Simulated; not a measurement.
# Effect of x(Ag) = 0.25, 8 atoms, P-4m2 on CuI

Consider CuI in the zinc blende structure (space group F-43m, No. 216; a = 6.023 Å).

The other end (x = 1) is AgI in the zinc blende structure (space group F-43m, No. 216): 35.55 Å³/atom, gap 1.82 eV.

Perturbation: Ag replaces 25.0 % of the Cu, ordered in a cell of 8 atoms (starting symmetry P-4m2) and fully relaxed.

Calculations: r2SCAN, without spin-orbit coupling. Settings: 8×8×3 k-points, 0.05 eV Fermi–Dirac smearing, for the changed cell.

The density drops by 0.06 g/cm³, from 5.79 g/cm³ to 5.73 g/cm³ and the shortest interatomic distance grows by 0.006 Å to 2.614 Å. The band gap drops by 0.17 eV to 1.50 eV and the gap character (in this cell's own zone, which can be folded) remains direct at Γ. The electron mass becomes 0.19 mₑ (at Γ) (base: 0.18 mₑ (at Γ)) and the valence-band top at Γ (three highest levels, from the VBM) changes from 0.00, 0.00, 0.00 eV to 0.00, 0.00, -0.03 eV. The mixing energy comes out as +6 meV/atom and the deviation of the volume from the linear (Vegard-type) interpolation is -0.6 %. The bowing parameter b of this ordering, from Eg = [1−x] Eg[0] + x Eg[1] − b x [1−x], comes out as 1.1 eV and the mean first-shell distances comes out as Cu–I 2.615 Å (end compound 2.608 Å), Ag–I 2.834 Å (end compound 2.848 Å).

Each cell is one ordered arrangement of few atoms, which overstates ordering effects compared with a random alloy. Spin-orbit coupling, missing from the scalar runs, can matter with I. Masses are band curvatures over ±0.01 Å⁻¹ around the edge. Whether these cells are dynamically stable was not tested. The final runs are not spin-polarised. Labels are those of the standard path for the cell's own space group.
